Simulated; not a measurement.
# H-capped wurtzite SiC nanowire along [0001], 48 atoms a period besides the caps

Levels: PBE (plane waves to 420 eV, PAW); r2SCAN (plane waves to 500 eV, PAW); HSE06. Unmarked values and the geometry are of the first. Mesh 1×1×6. No spin polarisation. One-dimensional cell, images about 11 Å apart. An idealised model, cut from the bulk lattice. It keeps the symmetry and period of its start, so it need not be a minimum against all distortions. HSE06 ran on a 1×1×4 mesh and at PBE's edge points. Buckling under compression is shut out by symmetry and the short period.

```
Quantity                                                                                  Value
---------------------------------------------------------  ------------------------------------
period along the axis (72 atoms)                                                        5.128 Å
largest distance between nuclei across the axis                                         12.16 Å
energy over the bulk wurtzite SiC and H2 molecule          -13 meV per atom other than the caps
PBE gap                                                                    3.45 eV, direct at Γ
electron mass along the axis (PBE)                                                      0.33 mₑ
hole mass along the axis (PBE)                                                           1.4 mₑ
valence and conduction edges under the vacuum level (PBE)                      5.34 and 1.88 eV
r2SCAN gap at this geometry                                                             3.87 eV
HSE06 gap at this geometry                                                              4.45 eV
axial stiffness dF/dε                                                                    445 nN
```
